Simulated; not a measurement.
## GeO2: response to strain

The parent structure is GeO2 in the rutile structure (space group P4_2/mnm, No. 136).

```xyz
6
Lattice="4.4105 0.0000 0.0000 0.0000 4.4105 0.0000 0.0000 0.0000 2.8702" Properties=species:S:1:pos:R:3 pbc="T T T"
Ge     0.0000     0.0000     0.0000
Ge     2.2053     2.2053     1.4351
O      1.3496     1.3496     0.0000
O      3.5549     0.8556     1.4351
O      0.8556     3.5549     1.4351
O      3.0609     3.0609     0.0000
```

Cartesian axes are those of the cell as printed.

Strains are applied to the cell and any free atomic positions relax; under biaxial strain the out-of-plane vector relaxes too.

The values are results of r2SCAN, spin-orbit coupling left out, not measurements.

Candidates:
(a) biaxial strain +4.66 %, plane normal [001], relaxed out of plane
(b) strain tensor (xx, yy, zz, yz, xz, xy) = (+0.87, −0.03, +0.87, −0.97, −0.07, +1.81) %
(c) strain tensor (xx, yy, zz, yz, xz, xy) = (−1.71, +0.39, +0.07, −1.52, −0.14, −0.37) %
(d) isotropic strain −0.13 %

For the base:

```
Property   Result
--------  -------
Band gap  2.51 eV
```

Question: Order them by band gap, lowest first.

Answer: (a) biaxial strain +4.66 %, plane normal [001], relaxed out of plane (2.20 eV), (b) strain tensor (xx, yy, zz, yz, xz, xy) = (+0.87, −0.03, +0.87, −0.97, −0.07, +1.81) % (2.26 eV), (d) isotropic strain −0.13 % (2.57 eV), (c) strain tensor (xx, yy, zz, yz, xz, xy) = (−1.71, +0.39, +0.07, −1.52, −0.14, −0.37) % (2.66 eV)

Stability against distortions was not tested.
